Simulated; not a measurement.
Reference: HfS$_{2}$ (P-3m1), PBEsol+D3BJ with spin-orbit coupling, rigid bands (plane waves, PAW); axes and stresses refer to this cell.

```
HfS2
1.0
    3.54750     0.00000     0.00000
   -1.77375     3.07223     0.00000
    0.00000     0.00000     5.57597
Hf S
1 2
Direct
  0.00000   0.00000   0.00000
  0.66667   0.33333   0.73804
  0.33333   0.66667   0.26196
```

* **Seebeck coefficient, n-type 1e19 cm⁻³**: -355 μV/K
* **band gap**: 0.44 eV
* **hole mass along x**: 1.70 mₑ

Change: functional PBE, with the D3BJ dispersion correction kept, cell relaxed with both. What happens to Seebeck coefficient, n-type 1e19 cm⁻³, band gap, hole mass along x?

Seebeck coefficient, n-type 1e19 cm⁻³ goes up in size to -383 μV/K; band gap goes up to 0.84 eV; hole mass along x goes up to 2.7 mₑ.

Masses are for dilute carriers at 300 K, harmonic means over directions unless an axis is named. Seebeck coefficients are for the stated density at 300 K, with one relaxation time for all states and whether or not that doping can be reached. 

Computed structure with no diffraction record at hand here (it may be known, metastable or hypothetical): HfS2 (P-3m1). PBEsol with a dispersion correction tends to overbind, so the cell can be several per cent short, in bad cases over ten, which usually narrows a gap: HfS2 (P-3m1).
